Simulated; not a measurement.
# Unnamed-code run on TiNbC₂ (R-3m, 4 atoms in the cell): self-consistent single point

Computed with PBEsol, PAW files made with PBE (plane waves; the unnamed code).

This input was run:

Unnamed-code input:
```yaml
crystal:
  lattice:
    - [1.565220, 0.903680, 5.096693]
    - [-1.565220, 0.903680, 5.096693]
    - [0.000000, -1.807360, 5.096693]
  atoms:
    - { symbol: Ti, position: [0.500000, 0.500000, 0.500000] }
    - { symbol: Nb, position: [0.000000, 0.000000, 0.000000] }
    - { symbol: C, position: [0.752426, 0.752426, 0.752426] }
    - { symbol: C, position: [0.247574, 0.247574, 0.247574] }
basis:
  ecutwfc: 30.9 Ry
kpoints:
  mp_grid: { grid: [8, 8, 8] }
hamiltonian:
  xc: pbesol
  pseudopotentials: { paw: { folder: ./paw }, kind: paw }
scf:
  occupations: { method: gaussian, width: 0.0037 Ry }
output:
  forces: true
  eigenvalues: true
  stress: true
```

Log, with long lists cut:

```
WARN dft: RAYON_NUM_THREADS=1 ignored (pool sized by the plan → 1); use --threads N
basis.fft_grid_basis auto: the FFT boxes are laid along the combinations [[1, 0, -1], [0, 1, -1], [0, 0, 1]] of the cell's own vectors, 3.130, 3.130 and 5.408 …
Pseudopotentials: kind: paw
Pseudopotential: Ti, paw, valence charge 12
Pseudopotential: Nb, paw, valence charge 13
Pseudopotential: C, paw, valence charge 4
Crystal: 4 atoms, lattice volume = 43.254 Å³
Basis set: ecut = 420.4159175005146 eV, 833 PW (Γ), FFT grids on a1−a3, a2−a3, a3, exchange–correlation on 48×48×80 points (8 copies of the dense FFT grid, shifted against one another)
Bands: 21, of which v1, the nominal top of the filled ones, is band 17 counted from 1 (16 counted from 0)
Symmetry: 12 space group operations
Space group: R-3m (ITA 166), of the structure as read, at distance tolerance 3.5e-5 Å
k-points: 65 of 512
PAW frozen core: Ti, regenerated for the run's functional, and the local potential with it
PAW frozen core: Nb, regenerated for the run's functional, and the local potential with it
PAW frozen core: C, regenerated for the run's functional, and the local potential with it
Initial density: superposition of atomic densities (chi_scale 0.1, normalization cell, long waves kept (reshape's long-wave potential 0.01 eV rms))
Initial wavefunctions: pseudopotential atomic-orbital guess
Eigensolver: davidson
Functional: x = pbesol(κ = 0.804, μ = 0.12345679012345678), c = pbesol(β = 0.046)
SCF iter   1: F=—  HF=-7469.595667 eV  |F-HF|=—  |Δ(HF+E_count)|=         —  Δρ=1.47e-1  dr2=1.59e1  ethr=3.10e-3  ⟨swp⟩=5.0  Hψ=5399  notcnv=0
all-band conjugate gradients solve this SCF's bands
preconditioner: auto → none
SCF iter   2: F=—  HF=-7466.097109 eV  |F-HF|=—  |Δ(HF+E_count)|=    3.50e0  Δρ=3.72e-2  dr2=1.09e0  ethr=3.10e-3  ⟨swp⟩=3.5  Hψ=3479  notcnv=0  defer=21
SCF iter   3: F=—  HF=-7465.935682 eV  |F-HF|=—  |Δ(HF+E_count)|=   1.61e-1  Δρ=1.55e-2  dr2=5.44e-2  ethr=3.10e-3  ⟨swp⟩=2.5  Hψ=2369  notcnv=0  defer=22
SCF iter   4: F=—  HF=-7465.927717 eV  |F-HF|=—  |Δ(HF+E_count)|=   7.97e-3  Δρ=4.50e-3  dr2=4.28e-3  ethr=1.65e-4  ⟨swp⟩=2.2  Hψ=2062  notcnv=0  defer=24
SCF iter   5: F=—  HF=-7465.927631 eV  |F-HF|=—  |Δ(HF+E_count)|=   8.59e-5  Δρ=4.54e-4  dr2=2.90e-5  ethr=1.30e-5  ⟨swp⟩=2.9  Hψ=2443  notcnv=0  defer=24
SCF iter   6: F=—  HF=-7465.927648 eV  |F-HF|=—  |Δ(HF+E_count)|=   1.66e-5  Δρ=1.11e-4  dr2=2.00e-6  ethr=8.80e-8  ⟨swp⟩=2.8  Hψ=2353  notcnv=0  defer=24
SCF iter   7: F=-7465.927648 eV  HF=-7465.927648 eV  |F-HF|=7.87e-8  |Δ(HF+E_count)|=   6.72e-7  Δρ=9.55e-6  dr2=9.19e-8  ethr=3.03e-10  ⟨swp⟩=5.5  Hψ=6400  notcnv=0
SCF 1 converged in 7 iterations: F = -7465.927648 eV  dr2 = 9.19e-8
SCF converged after 7 iterations
Free energy (F): -7465.927648 eV
Harris-Foulkes:  -7465.927648 eV  (|F-HF|=7.87e-8)
Internal energy: -7465.925612 eV  (E = F + TS)
E sigma→0 (E₀):  -7465.926630 eV
Entropy (-TS):   -0.002037 eV (-0.509 meV/atom)
Fermi energy:    16.583900 eV
--- Per-component energies (eV) ---
  E_band       = -154.379572
  E_kinetic    = 823.506990
  E_local      = -1496.639041  (includes V_loc(G=0)·N_el)
  E_nonlocal   = 201.084414
  E_hartree    = 542.519932
  E_xc         = -375.500031
  E_vxc        = -463.643327  (∫ρ·V_xc dr)
  E_paw        = -4232.938518  (= ΣΔE_a)
  E_vpaw       = -303.732339  (= ΣTr[D̂ρ^β])
  E_aug_tail   = -0.000013  (compensation charges beyond the density's cutoff)
  E_ewald      = -2928.329641
  E_core_change = 0.370295  (= ΣΔE_core)
  E_smearing   = -0.002037  (= −TS)
  E_closure    = -0.000000  (closes the sum)
  Σ components = -7465.927648   (vs F -7465.927648, Δ=0.00e0)
--- Forces (eV/Å), atoms counted from 1 ---
  atom   1  Ti     0.00000000    -0.00000000     0.00000000
  atom   2  Nb     0.00000000     0.00000000     0.00000000
  atom   3  C      0.00000000    -0.00000000    -0.20180046
  atom   4  C      0.00000000     0.00000000     0.20180046
  max |Σ_I F_I| component: 2.78e-17 eV/Å
--- Stress (GPa, compression-positive) ---
       -9.233378       0.000000       0.000000
        0.000000      -9.233378      -0.000000
        0.000000      -0.000000      -8.886714
  P = ⅓ Tr σ = -9.1178 GPa (-91.178 kbar)
  The stress holds the Pulay correction. Without it, at fixed plane waves, as pw.x and ABINIT print it: P = -9.2901 GPa
--- Band table (eV; the first three rows and the last of 65) ---
  k-point 0: bands = ["-40.3000", "-38.7848", "-16.7902", "-16.5237", "-16.5237", "-14.9349", "-14.5994", "-14.5994", "3.5926", "7.1726", "9.7012", "12.3743", "12.3743", "16.0823", "16.0823", "16.1502", "17.1328", "17.1328", "17.1561", "17.4812", "17.4812"]
  k-point 1: bands = ["-40.2943", "-38.7732", "-16.7744", "-16.5706", "-16.5342", "-14.9241", "-14.7059", "-14.6229", "3.9242", "6.9178", "10.0971", "12.4837", "12.5577", "14.7552", "15.2765", "15.4186", "16.1657", "17.1408", "17.9096", "18.6013", "18.6682"]
  k-point 2: bands = ["-40.2803", "-38.7452", "-16.7364", "-16.6820", "-16.5593", "-14.9566", "-14.8967", "-14.6791", "4.7649", "6.4981", "10.9077", "12.5726", "12.7488", "12.9514", "14.1414", "14.5776", "16.2323", "17.8458", "18.3297", "18.6677", "18.9080"]
  k-point 64: bands = ["-40.2990", "-38.7862", "-16.7421", "-16.5234", "-16.5234", "-14.9987", "-14.6001", "-14.6001", "4.8403", "5.0672", "12.3806", "13.0337", "13.2694", "13.2694", "14.0659", "14.0659", "17.1879", "17.1879", "17.6103", "17.6103", "18.2609"]
```

The run converged in 7 iterations.

The starting cell comes from a database of computed structures (which also holds hypothetical and non-ambient phases and stackings), without a prior relaxation at this level. Spin polarisation is off. With a pressure of about -9 GPa the cell is away from its equilibrium volume at this level. The unnamed code's pressure includes its estimate of the finite-basis (Pulay) stress.
